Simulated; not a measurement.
Start of a relaxation of (ZnTe)7/(CdTe)7 zinc blende (110) superlattice on CdTe:

```
CELL_PARAMETERS angstrom
      4.67978     0.00000     0.00000
      0.00000     6.61629     0.00000
      0.00000     0.00000    30.90775
ATOMIC_POSITIONS crystal
  Zn 0.00000 0.00000 0.00000
  Te 0.50000 0.25000 0.00000
  Zn 0.50000 0.50000 0.06715
  Te 0.00000 0.75000 0.06715
  Zn 0.00000 0.00000 0.13430
  Te 0.50000 0.25000 0.13430
  Zn 0.50000 0.50000 0.20145
  Te 0.00000 0.75000 0.20145
  Zn 0.00000 0.00000 0.26861
  Te 0.50000 0.25000 0.26861
  Zn 0.50000 0.50000 0.33576
  Te 0.00000 0.75000 0.33576
  Zn 0.00000 0.00000 0.40291
  Te 0.50000 0.25000 0.40291
  Cd 0.50000 0.50000 0.47434
  Te 0.00000 0.75000 0.47434
  Cd 0.00000 0.00000 0.55004
  Te 0.50000 0.25000 0.55004
  Cd 0.50000 0.50000 0.62575
  Te 0.00000 0.75000 0.62575
  Cd 0.00000 0.00000 0.70145
  Te 0.50000 0.25000 0.70145
  Cd 0.50000 0.50000 0.77716
  Te 0.00000 0.75000 0.77716
  Cd 0.00000 0.00000 0.85287
  Te 0.50000 0.25000 0.85287
  Cd 0.50000 0.50000 0.92857
  Te 0.00000 0.75000 0.92857
```

Level of theory: PBE (plane waves to 420 eV, PAW). No spin–orbit coupling. Its k-point mesh 5×4×1, Fermi–Dirac width 0.01 eV.

Held fixed: cell quantities a, b, angles; free forces relaxed under 0.02 eV/Å.

Q: What does it relax into, and how much energy is released?

A: The energy falls by 0.208 eV, and the end has space group Pmm2, which the start had and the run cannot lower.

```
CELL_PARAMETERS angstrom
      4.67978     0.00000     0.00000
      0.00000     6.61629     0.00000
      0.00000     0.00000    31.08154
ATOMIC_POSITIONS crystal
  Zn 0.00000 0.99988 0.99907
  Te 0.50000 0.23056 0.99935
  Zn 0.50000 0.49538 0.06590
  Te 0.00000 0.73479 0.06558
  Zn 0.00000 0.99504 0.13349
  Te 0.50000 0.23619 0.13369
  Zn 0.50000 0.49536 0.20145
  Te 0.00000 0.73640 0.20145
  Zn 0.00000 0.99504 0.26942
  Te 0.50000 0.23619 0.26921
  Zn 0.50000 0.49538 0.33701
  Te 0.00000 0.73479 0.33733
  Zn 0.00000 0.99988 0.40384
  Te 0.50000 0.23056 0.40356
  Cd 0.50000 0.50671 0.47507
  Te 0.00000 0.76296 0.47439
  Cd 0.00000 0.00871 0.55049
  Te 0.50000 0.26057 0.55104
  Cd 0.50000 0.50973 0.62633
  Te 0.00000 0.75980 0.62600
  Cd 0.00000 0.00855 0.70145
  Te 0.50000 0.25904 0.70145
  Cd 0.50000 0.50973 0.77658
  Te 0.00000 0.75980 0.77691
  Cd 0.00000 0.00871 0.85242
  Te 0.50000 0.26057 0.85187
  Cd 0.50000 0.50671 0.92784
  Te 0.00000 0.76296 0.92852
```
